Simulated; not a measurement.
We consider NiAs-type CoSb, described by PBEsol-D3(BJ) (PAW).

Numerical settings: plane-wave cutoff 520 eV, 18×18×12 k mesh (along the axes of the cell as run), Fermi–Dirac smearing 0.05 eV, no spin polarisation, scalar-relativistic PAW data made under PBE.

Response to compression and expansion:

Shape and atoms are relaxed at each volume.

| V (Å³/atom) | P (GPa) | c (Å) | a (Å) |
|---|---|---|---|
| 15.057 | 7.49 | 5.003 | 3.729 |
| 15.371 | 3.53 | 5.034 | 3.755 |
| 15.685 | -0.01 | 5.067 | 3.781 |
| 15.999 | -3.16 | 5.098 | 3.807 |
| 16.312 | -5.96 | 5.130 | 3.832 |

Note: the bulk modulus comes from volumes at which shape and atoms were relaxed.

The program is a quantum-chemistry and plane-wave code.
